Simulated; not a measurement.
Surface energy of the (21-33) surface of hcp Lu in its 1x1 cell, outermost plane spacing 0.16 Å in the ideal cut, worked from total energies, which count from the potentials' own zero.

Computed with PBE (plane waves to 420 eV, PAW).

Model: 22-atom slab, 9.9 Å thick at the start (thin: gaps and levels are the slab's own), 6x4x1 mesh, Fermi-Dirac 0.1 eV, dipole correction, all atoms relaxed; symmetry of the start imposed; no spin, no spin-orbit, no U.

```tsv
quantity	value
slab, Lu22	-324104.4241 eV
bulk cell, Lu2, on the slab's in-plane mesh	-29464.8525 eV
area of one face	59.922 Å²
```

What surface energy follows, as the mean over the slab's two faces?

the slab holds N = 11 bulk cells, so E(slab) − N·E(bulk) = 8.954 eV. Divided by 2A = 119.84 Å² this is 74.7 meV/Å², and with 1 eV/Å² = 16.02 J/m², γ = 1.20 J/m².
